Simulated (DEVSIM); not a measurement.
Device: TaN/Ta2O5/p-Si capacitor, at 300 K.

Layer 1 from the left is Ta2O5, thickness (nm) 12.0. Layer 2 from the left is Si, thickness (nm) 7600, Na (cm⁻³) 5.7e15.

Metal gate on the left, work function 4.4 eV. Fixed charge at the semiconductor interface -1.6e11 cm⁻² (in units of +e); interface traps 3e11 cm⁻² eV⁻¹, uniform in energy, neutral level at 0.5 of the gap above the valence band.

This is a model device: material constants are rounded textbook-type values typed into the input, and sizes, dopings and lifetimes were drawn at random. Values at 300 K.

Ta2O5: gap (eV) 4.4, affinity (eV) 3.3, permittivity 24. Si: gap (eV) 1.124, affinity (eV) 4.05, permittivity 11.7, Nc (cm⁻³) 2.86e19, Nv (cm⁻³) 3.1e19.

Model (solved in DEVSIM): 1D Poisson equation in equilibrium, Boltzmann statistics, complete ionisation; no quantum confinement or tunnelling. Metal contacts follow the ideal Schottky-Mott rule: no Fermi-level pinning, no interface dipoles.

Question: What does the simulation give for the threshold voltage (band bending 2φF), the flat-band voltage, the minimum of the low-frequency capacitance?

Answer: threshold voltage (band bending 2φF) 0.17 V; flat-band voltage -0.55 V; minimum of the low-frequency capacitance 0.0750 μF/cm².
